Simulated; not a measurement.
Structures of equal composition on the (111) surface of silicon: C on one of 4 surface atoms, no caps; C on one of 4 atoms under the surface, no caps. In both, C takes the place of a Si atom, and "no caps" means that the top dangling bonds are left open. The slabs share one bottom face, and each structure is named by its start. These are constructed structures in small cells; real faces may alloy, dewet or reconstruct in larger ones, and not all known structures of the face are among them. Slabs of 32 host sites (C included), Fermi-Dirac smearing of 0.025 eV. Bottom of the slabs: built like the top, H on every dangling bond, free. Relaxed from the named starts with such symmetry as they have, on meshes of like density; energies extrapolated to zero smearing; no spin-orbit coupling, no U. Both were run without spin polarisation; open dangling bonds can carry moments, which could shift a small energy difference.

Level of theory: PBE (plane waves to 420 eV, PAW).

Question: Rank these by energy per 1x1 cell (lowest first), as PBE without spin polarisation gives it.

Answer: C on one of 4 surface atoms, no caps (0.000 eV (C bonded to 3 Si), no gap on the mesh), C on one of 4 atoms under the surface, no caps (0.032 eV (like top atoms buckled by 1.2 Å), no gap on the mesh)
